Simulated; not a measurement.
The reference is NaI in the rock salt structure (space group Fm-3m, No. 225; a = 6.529 Å). Axes: x, y, z lie along the cube axes.

All numbers come from Kohn–Sham DFT with the PBE functional, run with PAW and 420 eV plane waves, no spin-orbit coupling.

For the base:

* **Smallest direct gap**: 3.58 eV

Modification: a free-standing slab of 2 layers (4 atoms, 2 a layer) is cut normal to the z axis, with 15 Å of vacuum and the in-plane cell held at bulk.

Predict the new smallest direct gap.

The smallest direct gap goes up by 0.256 eV, from 3.58 eV to 3.83 eV.

What does the calculation give for the gap character after the change?

The gap character amounts to indirect, k = (0, 0.286, 0) in the run's primitive reciprocal basis → Γ.

With I present, leaving out spin-orbit coupling can change the band edges. Whether these cells are dynamically stable was not tested. Labels are those of the standard path for the cell's own space group.
